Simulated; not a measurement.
## PbI2: response to strain

Start from PbI$_{2}$ in the CdI2 type structure (space group P-3m1, No. 164).

```
PbI2
1.0
    4.55901     0.00000     0.00000
   -2.27951     3.94822     0.00000
    0.00000     0.00000     6.97266
Pb I
1 2
Direct
  0.00000   0.00000   0.00000
  0.33333   0.66667   0.27094
  0.66667   0.33333   0.72906
```

Cartesian axes are those of the cell as printed.

Strains are applied to the cell and any free atomic positions relax; under biaxial strain the out-of-plane vector relaxes too; under stress the whole cell relaxes.

The values are results of PBE-D3(BJ) (PAW; 420 eV plane waves; no spin-orbit coupling), not measurements.

| variant | width of the top valence band | electron mass | hole mass | volume per atom | band gap |
|---|---|---|---|---|---|
| base | 0.95 eV | 1.0 mₑ along k, 0.23 mₑ across (at A) | 0.59 mₑ along k, 0.74 mₑ across (at A) | 41.84 Å³ | 2.18 eV |
| biaxial strain −0.56 %, plane normal [001], relaxed out of plane | 1.00 eV | 0.98 mₑ along k, 0.23 mₑ across (at A) | 0.55 mₑ along k, 0.75 mₑ across (at A) | 41.60 Å³ | 2.19 eV |
| biaxial strain +1.84 %, plane normal [001], relaxed out of plane | 0.78 eV | 1.2 mₑ along k, 0.24 mₑ across (at A) | 0.80 mₑ along k, 0.70 mₑ across (at A) | 42.57 Å³ | 2.16 eV |
| isotropic strain −5.67 % | 2.02 eV | 0.56 mₑ along k, 0.20 mₑ across (at A) | 0.33 mₑ along k, 0.25 mₑ across (at A) | 35.12 Å³ | 1.83 eV |
| uniaxial strain ε_zz = +4.71 % | 0.81 eV | 1.2 mₑ along k, 0.24 mₑ across (at A) | – | 43.81 Å³ | 2.34 eV |
| uniaxial stress, 1 GPa compression along z | 0.95 eV | 1.1 mₑ along k, 0.24 mₑ across (at A) | 0.44 mₑ along z, 0.55 mₑ across (at H) | 40.80 Å³ | 1.96 eV |

Spin-orbit coupling, missing from the scalar runs, can matter with I and Pb. Masses are band curvatures over ±0.01 Å⁻¹ around the edge. Along k means along the line from Γ to the band edge. Stability under load was not tested beyond the relaxation.
